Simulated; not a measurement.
Band offset of Si/GaP (001) on Si by the potential line-up, from a (001) superlattice of 6 double layers of Si and 6 of GaP (both in the zinc blende type), in-plane lattice that of Si; at each interface one plane holds the two cations half and half, in a c2x2 pattern; the cell holds Ga24Si48P24. Offsets are the edge of GaP less that of Si.

Values marked by level come from PBE (plane waves to 420 eV, PAW); HSE06 (plane waves to 420 eV, PAW). Geometries and values that name no level are of the first. No spin–orbit coupling; PBE gaps are too small against experiment. Its k-point mesh 3×3×1, Fermi–Dirac width 0.01 eV. HSE06 ran on meshes of its own (5×5×4); its edges and gaps are taken over the mesh and over extra points off it, mostly where PBE has its edges.

```tsv
quantity (eV)	Si	GaP
valence edge over the bulk's mean potential (HSE06)	4.333	3.011
conduction edge over the same (HSE06)	5.494	5.258
```

In the superlattice the mean electrostatic potential energy in GaP lies +0.627 eV against that in Si (PBE).

Question: Work out the offsets and the type of alignment.

Answer: Valence: 3.011 − (4.333) + (+0.627) = -0.695 eV. Conduction: 5.258 − (5.494) + (+0.627) = +0.391 eV. The junction is type I (straddling).
